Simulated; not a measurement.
## A computed series for TiS2: point defects

The reference is a 27-atom supercell of TiS₂ in the CdI2 type structure (space group P-3m1, No. 164; a = 3.298 Å, c = 5.340 Å; layered, stacked along the Cartesian z axis) at its relaxed geometry.

One neutral defect a cell, atoms relaxed at fixed cell.

All numbers come from PBEsol-D3(BJ), scalar-relativistic without spin-orbit coupling, earlier PAW set.

| variant | largest displacement of a host atom from its site in the perfect cell | pressure |
|---|---|---|
| perfect supercell | – | 0.0 GPa |
| Mg on a Ti site, symmetric start | 0.12 Å | 0.9 GPa |
| Li interstitial (started 2.08 Å from the nearest host atom) | 0.08 Å | 1.6 GPa |
| S vacancy | 0.29 Å | 0.9 GPa |

The cell is small, so the values are those of an ordered compound at a high defect concentration; dilute-limit values will differ. Defects with a symmetric start kept the site's symmetry and may sit on a saddle; the others started slightly shaken. All final runs are without spin polarisation.
